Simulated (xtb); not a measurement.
xtb 6.7.1, GFN2-xTB: Sr(acac)(hfac)(OH2)2, 35 atoms. The geometry is a generated start, not checked to be a minimum at this level.

- method = GFN2-xTB
- --acc = 1 (default)
- --etemp (K) = 300 (default)
- detailed input (--input) = none: ANC optimiser, Lindh (1995) Hessian, microcycle=20, maxdispl=1.0, hlow=0.01 (default)
- basis functions = 110
- valence electrons = 132

The structure is relaxed from this start with --opt LEVEL for the levels crude, sloppy, loose, lax, normal, tight, vtight, extreme, once each. Up to the end of the extreme run atoms move by at most 1.4 Å along an axis.

**Question.** Choose the cheapest level whose final energy lies within 1 meV of that of extreme.

**Answer.** tight: 77 cycles against 87, ending 0.071 meV above.

```
level    cycles  energy above the extreme run (meV)  gradient norm (eV/Å)
-------  ------  ----------------------------------  --------------------
crude         1                                  97                 0.051
sloppy        1                                  97                 0.051
loose         1                                  97                 0.051
lax           1                                  97                 0.051
normal        1                                  97                 0.051
tight        77                               0.071                 0.012
vtight       84                          under 0.01                0.0023
extreme      87                                   —                0.0022
```
